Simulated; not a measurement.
The slab is alpha-Al2O3(0001), fully hydroxylated, (sqrt3 x sqrt3)R30 cell, 3 oxygen layers, lowest OH layer fixed; cell 8.3 x 8.3 Å at 120°; about 4 Å thick over its heavy atoms, 18 atoms held. All values below come from PBE-D3(BJ) (plane waves to 420 eV, PAW). k mesh 1 x 1 x 1. The slab states were run without spin polarisation. No spin-orbit coupling. A thicker slab, a larger cell or a denser mesh can move such energies by a tenth of an eV or more. All energies are electronic energies at 0 K, without vibrations. Relaxed states are local minima reached from one prepared geometry each.

Two relaxed structures of one slab. First:

| atom | x (Å) | y (Å) | z (Å) |
|---|---|---|---|
| O(0) | 0.765 | 1.286 | 6.155 |
| O(1) | -1.684 | 2.783 | 6.284 |
| O(2) | -4.110 | 6.958 | 6.201 |
| O(3) | -3.907 | 4.174 | 6.173 |
| O(4) | 0.847 | 4.173 | 6.182 |
| O(5) | -1.567 | 0.039 | 6.188 |
| O(6) | -1.612 | 5.408 | 6.160 |
| O(7) | -4.014 | 1.285 | 6.155 |
| O(8) | -6.486 | 2.792 | 6.219 |
| Al(9) | -2.431 | 1.383 | 5.294 |
| Al(10) | -4.792 | 5.536 | 5.304 |
| Al(11) | -0.014 | 5.515 | 5.287 |
| Al(13) | -2.409 | 4.153 | 4.956 |
| O(15) | -0.918 | 1.377 | 4.042 |
| O(16) | -3.127 | 2.675 | 4.033 |
| O(18) | -5.540 | 4.229 | 4.035 |
| O(19) | -0.758 | 4.224 | 4.027 |
| O(21) | -3.303 | 5.511 | 4.017 |
| H(48) | 0.833 | 1.043 | 7.088 |
| H(49) | -0.701 | 2.757 | 6.216 |
| H(50) | -3.136 | 6.982 | 6.268 |
| H(51) | -3.625 | 4.424 | 7.065 |
| H(52) | 1.267 | 4.363 | 7.033 |
| H(53) | -1.364 | 0.304 | 7.096 |
| H(54) | -1.553 | 5.034 | 7.055 |
| H(55) | -4.485 | 2.137 | 6.215 |
| In(a0) | -1.955 | 2.731 | 8.704 |
| C(a1) | -1.854 | 4.907 | 9.164 |
| H(a2) | -0.885 | 5.375 | 8.946 |
| H(a3) | -2.653 | 5.546 | 8.765 |
| H(a4) | -1.966 | 4.924 | 10.259 |
| C(a5) | -3.854 | 1.751 | 9.170 |
| H(a6) | -4.696 | 2.301 | 8.735 |
| H(a7) | -3.866 | 0.730 | 8.778 |
| H(a8) | -3.974 | 1.728 | 10.261 |
| C(a9) | -0.080 | 1.654 | 9.164 |
| H(a10) | 0.796 | 2.163 | 8.740 |
| H(a11) | 0.040 | 1.653 | 10.257 |
| H(a12) | -0.075 | 0.594 | 8.865 |

Second:

```csv
atom,x (Å),y (Å),z (Å)
O(0),0.781,1.245,6.204
O(1),-1.865,2.828,6.263
O(2),-4.086,7.005,6.183
O(3),-3.928,4.407,6.491
O(4),0.864,4.181,6.145
O(5),-1.565,0.082,6.214
O(6),-1.561,5.399,6.212
O(7),-4.071,1.312,6.122
O(8),-6.480,2.796,6.220
Al(9),-2.432,1.437,5.304
Al(10),-4.814,5.569,5.302
Al(11),0.000,5.513,5.267
Al(13),-2.359,4.114,4.984
O(15),-0.918,1.392,4.036
O(16),-3.149,2.693,4.013
O(18),-5.526,4.225,4.055
O(19),-0.751,4.236,4.010
O(21),-3.297,5.496,4.067
H(48),1.048,0.748,6.989
H(49),0.061,2.009,8.515
H(50),-3.114,7.090,6.226
H(51),-3.472,5.144,6.942
H(52),1.288,4.331,7.000
H(53),-1.225,0.511,7.013
H(54),-1.346,4.823,6.964
H(55),-4.646,2.097,6.093
In(a0),-2.869,3.012,8.097
C(a1),-1.980,4.707,9.206
H(a2),-0.892,4.756,9.062
H(a3),-2.408,5.679,8.928
H(a4),-2.166,4.542,10.275
C(a5),-3.939,1.433,9.125
H(a6),-5.015,1.636,9.048
H(a7),-3.736,0.477,8.634
H(a8),-3.661,1.399,10.185
C(a9),0.060,1.388,9.421
H(a10),1.020,0.861,9.497
H(a11),-0.070,2.024,10.304
H(a12),-0.755,0.653,9.387
```

### Question
Which bonds form, break or change markedly between them, and what is the energy change?

### Answer
```tsv
pair	first (Å)	second (Å)	change
O(1)-H(49)	0.99	3.08	breaks
O(1)-In(a0)	2.44	2.10	tightens
O(3)-Al(13)	1.93	2.19	loosens but stays in contact
O(3)-In(a0)	3.51	2.38	forms
H(49)-C(a9)	3.21	1.10	forms
In(a0)-C(a9)	2.21	3.60	breaks
```
Energy change +0.31 eV.
